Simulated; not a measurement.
Li2O (antifluorite), {100} plane, cut in the gap of 1.16 Å between LiLi and O layers, slip along 1/2<110>. One fault in a tilted cell, atoms relaxed along the normal alone, height held. The relaxation kept the symmetry of its start, so a lower minimum of less symmetry isn't excluded. Γ-centred 8×8×2 mesh, Fermi-Dirac smearing of 0.05 eV. On the geometry relaxed with PBE (plane waves, PAW), PBE's highest fault energy of the shifts 1/6, 1/3, 1/2 and 2/3 is 1.41 J/m². Spin-orbit coupling is left out.

Q: What does r2SCAN give on the same geometry, and which way does PBE differ? What does the single point cost against one with a GGA (PBEsol)?

A: 1.46 J/m²: PBE lies below it by 4 %. The others differ from it by -9 % (LDA), -7 % (PBEsol). A single point costs roughly 2 times PBEsol's. r2SCAN is a yardstick, not the exact value, and runs at PBE's lattice, where the bulk stands at -6.9 GPa in LDA, -2.4 GPa in PBEsol, -2.8 GPa in r2SCAN.
